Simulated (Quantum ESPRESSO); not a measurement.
## A self-consistent single point of Sr4As2O (I4/mmm, 7 atoms in the cell) with Quantum ESPRESSO

Method of the run: LDA (PZ), GBRV 1.5 ultrasoft (LDA) pseudopotentials (plane waves; Quantum ESPRESSO).

This input was run:

```fortran
&control
  calculation = 'scf'
  prefix = 'run'
  outdir = './tmp'
  pseudo_dir = './'
  tprnfor = .true.
  tstress = .true.
/
&system
  ibrav = 7
  celldm(1) = 9.17981708
  celldm(3) = 3.3655231331
  nat = 7
  ntyp = 3
  ecutwfc = 40
  ecutrho = 200
  occupations = 'fixed'
  nbnd = 36
/
&electrons
  conv_thr = 1e-10
  mixing_beta = 0.4
/
ATOMIC_SPECIES
Sr    87.6200  sr_lda_v1.uspp.F.UPF
As    74.9216  as_lda_v1.uspp.F.UPF
O     15.9990  o_lda_v1.2.uspp.F.UPF
ATOMIC_POSITIONS crystal
Sr    0.00000000    0.67331000    0.67331000
Sr    0.00000000    0.32669000    0.32669000
Sr   -0.50000000    0.00000000    0.50000000
Sr   -0.50000000    0.50000000    0.00000000
As    0.00000000    0.86417000    0.86417000
As    0.00000000    0.13583000    0.13583000
O     0.00000000    0.50000000    0.50000000
K_POINTS automatic
5 5 5  1 1 1
```

Log, with long lists cut:

```
     G-vector sticks info
     --------------------
     sticks:   dense  smooth     PW     G-vecs:    dense   smooth      PW
     Sum        2353    1887    595                62141    44679    7907

     bravais-lattice index     =            7
     lattice parameter (alat)  =       9.1798  a.u.
     unit-cell volume          =    1301.7412 (a.u.)^3
     number of atoms/cell      =            7
     number of atomic types    =            3
     number of electrons       =        56.00
     number of Kohn-Sham states=           36
     kinetic-energy cutoff     =      40.0000  Ry
     charge density cutoff     =     200.0000  Ry
     scf convergence threshold =      1.0E-10
     mixing beta               =       0.4000
     number of iterations used =            8  plain     mixing
     Exchange-correlation= SLA  PZ   NOGX NOGC
                           (   1   1   0   0   0   0   0)

     crystal axes: (cart. coord. in units of alat)
               a(1) = (   0.500000  -0.500000   1.682762 )
               a(2) = (   0.500000   0.500000   1.682762 )
               a(3) = (  -0.500000  -0.500000   1.682762 )

     reciprocal axes: (cart. coord. in units 2 pi/alat)
               b(1) = (  1.000000 -1.000000  0.000000 )
               b(2) = (  0.000000  1.000000  0.297131 )
               b(3) = ( -1.000000  0.000000  0.297131 )

     ./sr_lda_v1.uspp.F.UPF
     Pseudo is Ultrasoft + core correction, Zval = 10.0
     Using radial grid of  883 points,  6 beta functions with:
     Q(r) pseudized with  6 coefficients,  rinner =    1.400   1.400   1.400
                                                       1.400   1.400

     ./as_lda_v1.uspp.F.UPF
     Pseudo is Ultrasoft + core correction, Zval =  5.0
     Using radial grid of  875 points,  6 beta functions with:
     Q(r) pseudized with  8 coefficients,  rinner =    1.300   1.300   1.300
                                                       1.300   1.300

     ./o_lda_v1.2.uspp.F.UPF
     Pseudo is Ultrasoft + core correction, Zval =  6.0
     Using radial grid of  737 points,  5 beta functions with:
     Q(r) pseudized with  8 coefficients,  rinner =    0.900   0.900   0.900
                                                       0.900   0.900

     atomic species   valence    mass     pseudopotential
     Sr               10.00    87.62000     Sr( 1.00)
     As                5.00    74.92160     As( 1.00)
     O                 6.00    15.99900     O ( 1.00)

     16 Sym. Ops., with inversion, found

   Cartesian axes

     site n.     atom                  positions (alat units)
         1        Sr     tau(   1) = (   0.0000000   0.0000000   2.2660404  )
         2        Sr     tau(   2) = (   0.0000000   0.0000000   1.0994828  )
         3        Sr     tau(   3) = (  -0.5000000   0.0000000   0.0000000  )
         4        Sr     tau(   4) = (   0.0000000   0.5000000   0.0000000  )
         5        As     tau(   5) = (   0.0000000   0.0000000   2.9083841  )
         6        As     tau(   6) = (   0.0000000   0.0000000   0.4571390  )
         7        O      tau(   7) = (   0.0000000   0.0000000   1.6827616  )

     number of k points=    18
                       cart. coord. in units 2pi/alat
        k(    1) = (   0.0000000   0.0000000   0.0594261), wk =   0.0320000
        k(    2) = (  -0.2000000   0.0000000   0.1188523), wk =   0.1280000
        k(    3) = (   0.6000000   0.0000000  -0.1188523), wk =   0.1280000
   [... 15 lines left out ...]

     Dense  grid:    62141 G-vectors     FFT dimensions: (  75,  75,  75)

     Smooth grid:    44679 G-vectors     FFT dimensions: (  72,  72,  72)

     Initial potential from superposition of free atoms

     starting charge      55.8914, renormalised to      56.0000

     negative rho (up, down):  2.501E-01 0.000E+00

     Self-consistent Calculation

     iteration #  1     ecut=    40.00 Ry     beta= 0.40
     Davidson diagonalization with overlap
     ethr =  1.00E-02,  avg # of iterations =  2.0

     negative rho (up, down):  2.521E-01 0.000E+00

     total energy              =    -393.09622727 Ry
     estimated scf accuracy    <       1.38128408 Ry

     iteration #  2     ecut=    40.00 Ry     beta= 0.40
     Davidson diagonalization with overlap
     ethr =  2.47E-03,  avg # of iterations =  3.1

     negative rho (up, down):  2.546E-01 0.000E+00

     total energy              =    -393.41230793 Ry
     estimated scf accuracy    <       0.26032766 Ry

     iteration #  3     ecut=    40.00 Ry     beta= 0.40
     Davidson diagonalization with overlap
     ethr =  4.65E-04,  avg # of iterations =  3.0

     negative rho (up, down):  2.571E-01 0.000E+00

     total energy              =    -393.45522721 Ry
     estimated scf accuracy    <       0.02618125 Ry

   [... 10 blocks of this kind left out ...]

     iteration # 14     ecut=    40.00 Ry     beta= 0.40
     Davidson diagonalization with overlap
     ethr =  2.36E-12,  avg # of iterations =  2.1

     negative rho (up, down):  2.600E-01 0.000E+00

     total energy              =    -393.45660212 Ry
     estimated scf accuracy    <          1.6E-10 Ry

     iteration # 15     ecut=    40.00 Ry     beta= 0.40
     Davidson diagonalization with overlap
     ethr =  2.94E-13,  avg # of iterations =  4.0

     negative rho (up, down):  2.600E-01 0.000E+00

     End of self-consistent calculation

          k = 0.0000 0.0000 0.0594 (  5543 PWs)   bands (ev):

   -28.1760 -28.1645 -27.4281 -27.2651 -10.5801 -10.2906 -10.2385 -10.2385
   -10.2038 -10.2038  -9.8999  -9.8999  -9.6978  -9.5730  -9.4041  -9.1854
    -9.1854  -2.3081  -1.8789   3.8048   4.6330   4.7900   4.7900   6.1913
     6.1913   6.7206   6.8471   6.8471   8.3247   8.3337   8.8015   8.9905
     9.2840   9.3088   9.3088  10.1802

          k =-0.2000 0.0000 0.1189 (  5557 PWs)   bands (ev):

   -28.1743 -28.1655 -27.4121 -27.2802 -10.9103 -10.3096 -10.2382 -10.2343
   -10.1991 -10.1920 -10.0459  -9.8433  -9.5796  -9.5610  -9.4194  -9.2609
    -8.7090  -2.1744  -1.8872   3.6938   4.2142   4.7275   4.9437   5.6342
     5.8467   6.1257   6.6040   6.6623   8.5828   9.0433   9.3211   9.3322
     9.4101   9.6901  10.2292  10.7598

   [... 16 blocks of this kind left out ...]

     highest occupied, lowest unoccupied level (ev):     6.8471    7.9569

!    total energy              =    -393.45660212 Ry
     estimated scf accuracy    <          2.5E-11 Ry

     The total energy is the sum of the following terms:
     one-electron contribution =    -106.86249173 Ry
     hartree contribution      =      73.04019989 Ry
     xc contribution           =    -142.44619095 Ry
     ewald contribution        =    -217.18811934 Ry

     convergence has been achieved in  15 iterations

     negative rho (up, down):  2.600E-01 0.000E+00

     Forces acting on atoms (cartesian axes, Ry/au):

     atom    1 type  1   force =    -0.00000000    0.00000000   -0.00225410
     atom    2 type  1   force =    -0.00000000    0.00000000    0.00225410
     atom    3 type  1   force =     0.00000000   -0.00000000   -0.00000000
     atom    4 type  1   force =    -0.00000000    0.00000000    0.00000000
     atom    5 type  2   force =    -0.00000000   -0.00000000    0.00190633
     atom    6 type  2   force =     0.00000000   -0.00000000   -0.00190633
     atom    7 type  3   force =     0.00000000    0.00000000   -0.00000000

     Total force =     0.004175     Total SCF correction =     0.000004

     negative rho (up, down):  2.600E-01 0.000E+00
          total   stress  (Ry/bohr**3)                   (kbar)     P=      -32.58
  -0.00022518  -0.00000000  -0.00000000          -33.12       -0.00       -0.00
  -0.00000000  -0.00022518   0.00000000           -0.00      -33.12        0.00
  -0.00000000   0.00000000  -0.00021414           -0.00        0.00      -31.50

   JOB DONE.
```

The run converged in 15 iterations.

The starting cell comes from a database of computed structures (which also holds hypothetical and non-ambient phases and stackings), without a prior relaxation at this level. With a pressure of about -3 GPa the cell is away from its equilibrium volume at this level. The shifted mesh does not hold Γ, so a gap read on it misses any band edge there.

Cost on one core of a shared machine: roughly 4 min.
